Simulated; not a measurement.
**What uniaxial strain ε_zz = +2.50 % does to Si**

The reference is Si in the diamond structure (space group Fd-3m, No. 227; a = 5.470 Å). Axes: x, y, z lie along the cube axes.

Perturbation: the cell is stretched by 2.50 % along z with no lateral relaxation, atoms relaxed at fixed cell.

Calculations: DFT with PBE, PAW potentials and a 420 eV plane-wave cutoff, no SOC. Settings: 10×10×10 k-points, 0.05 eV Fermi–Dirac smearing.

```csv
quantity,base,changed,shift
space group,Fd-3m (No. 227),I4_1/amd (No. 141),–
shortest interatomic distance,236.9 pm,238.9 pm,+2.0 pm
energy relative to the base (free energy F),0 meV/atom,+6.0 meV/atom,+6.0 meV/atom
"pressure (mean of the normal stresses, compression positive)",0.00 GPa,-2.10 GPa,-2.092 GPa
band gap,0.61 eV,0.53 eV,-0.086 eV
gap character,–,"indirect, Γ → Γ–X (80 % along)",–
smallest direct gap,2.55 eV,2.39 eV,-0.16 eV
electron mass,"0.94 mₑ along k, 0.20 mₑ across (off the special points)","0.98 mₑ along k, 0.20 mₑ across (off the special points)",–
"valence-band top at Γ (three highest levels, from the VBM)","0.00, 0.00, 0.00 eV","0.00, 0.00, -0.18 eV",–
"valley order (the lowest conduction-band minima on the path, energy above the VBM, named in the base's zone)","a point along ⟨100⟩, about 1.0 Å⁻¹ from Γ 0.61 eV; L along ⟨111⟩ 1.46 eV","a point along [100], about 0.9 Å⁻¹ from Γ 0.53 eV; a point along [001], about 1.0 Å⁻¹ from Γ 0.74 eV; L along [1-11] 1.29 eV",–
"stress (xx, yy, zz, yz, xz, xy; compression positive)",–,"(-1.28, -1.28, -3.73, 0.00, 0.00, 0.00) GPa",–
```

Final structure:

```xyz
2
Lattice="0.0000 2.7352 2.8035 2.7352 0.0000 2.8035 2.7352 2.7352 0.0000" Properties=species:S:1:pos:R:3 pbc="T T T"
Si     0.0000     0.0000     0.0000
Si     1.3676     1.3676     1.4018
```

Effective masses come from finite differences of ±0.01 Å⁻¹. Along k means along the line from Γ to the band edge. No phonon test of stability was made. k-point labels follow each cell's own Brillouin zone.
